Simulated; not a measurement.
Take MgSe in the rock salt structure (space group Fm-3m, No. 225; a = 5.4722 Å) as the base. Axes: x, y, z lie along the cube axes.

Method: r2SCAN (PAW, without spin-orbit coupling).

A first run, uniaxial strain ε_zz = +0.42 %, gives secant values C11 ≈ 120 GPa and C12 ≈ 37 GPa from its stress. A second run applies isotropic strain −1.91 %.

Q: What does linear elasticity predict for the bulk modulus −ΔP/(ΔV/V₀) in the second run, and what does the run give?

A: Linear elasticity: (C11 + 2 C12)/3 = 65 GPa. The run gives 77 GPa; any difference comes from nonlinear terms at these strains and numerical noise.

Stability against distortions was not tested.
